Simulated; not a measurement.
The parent structure is BeNi in the CsCl type structure (space group Pm-3m, No. 221; non-magnetic; a cell from a computed database, its experimental status unchecked).

```
BeNi
1.0
    2.58322     0.00000     0.00000
    0.00000     2.58322     0.00000
    0.00000     0.00000     2.58322
Be Ni
1 1
Direct
  0.00000   0.00000   0.00000
  0.50000   0.50000   0.50000
```

Cartesian axes are those of the cell as printed.

The values are results of PBEsol, scalar-relativistic without spin-orbit coupling, not measurements.

Free-standing slabs (2 atom(s) a layer) normal to [110] with 15 Å of vacuum; in-plane cell held at bulk.

One change was made to it. Results:

The shortest interatomic distance decreases by 0.054 Å, from 2.237 Å to 2.183 Å; the band gap remains zero.

**Question.** Which change produced these results?
A. 4 layers
B. 2 layers
C. 1 layer
D. 3 layers

**Answer.** D, 3 layers. For comparison, the shortest interatomic distance in the other runs: 1 layer gives 2.237 Å; 4 layers gives 2.194 Å; 2 layers gives 2.203 Å.

Stability against distortions was not tested. The bulk crystal was started with a moment on Ni and lost it. All final runs are without spin polarisation, and magnetic states of the slabs were not tried.
